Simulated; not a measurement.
zinc blende InP, (001) cell, strained to GaP -3.0% (held in plane at the lattice of GaP strained by -3 %): strain -10.36 and -10.36 % in plane, +10.41 % along the normal after relaxing.

```xyz
4
Lattice="3.7771 0.0000 0.0000 0.0000 3.7771 0.0000 0.0000 0.0000 6.5793" Properties=species:S:1:pos:R:3 pbc="T T T"
In     0.0000     0.0000     0.0000
P      1.8885     0.0000     1.6448
In     1.8885     1.8885     3.2896
P      0.0000     1.8885     4.9344
```

Values marked by level come from PBE (plane waves to 420 eV, PAW); r2SCAN (plane waves to 500 eV, PAW); PBE with spin-orbit coupling (plane waves to 420 eV, PAW); HSE06 (plane waves to 420 eV, PAW); HSE06 with spin-orbit coupling (plane waves to 420 eV, PAW). Geometries and values that name no level are of the first. Values not marked SOC have no spin–orbit coupling; PBE gaps are too small against experiment. Its k-point mesh 8×8×5, Fermi–Dirac width 0.01 eV. HSE06 ran on meshes of its own (5×5×3); its edges and gaps are taken over the mesh and over extra points off it, mostly where PBE has its edges.

All levels ran on one geometry.

```
level       mesh  gap (eV)  valence edge over the mean potential (eV)  conduction edge (eV)
---------  -----  --------  -----------------------------------------  --------------------
PBE        8×8×5      0.32                                       4.80                  5.12
r2SCAN     8×8×5      0.76                                       4.65                  5.41
HSE06      5×5×3       ___                                        ___                   ___
PBE+SOC    8×8×5      0.30                                       4.82                  5.12
HSE06+SOC  5×5×3       ___                                        ___                   ___
```

**Question.** Some entries are withheld; supply them.

**Answer.** 
- HSE06, gap (eV): 1.09
- HSE06, valence edge over the mean potential (eV): 4.41
- HSE06, conduction edge (eV): 5.50
- HSE06+SOC, gap (eV): 1.06
- HSE06+SOC, valence edge over the mean potential (eV): 4.44
- HSE06+SOC, conduction edge (eV): 5.50
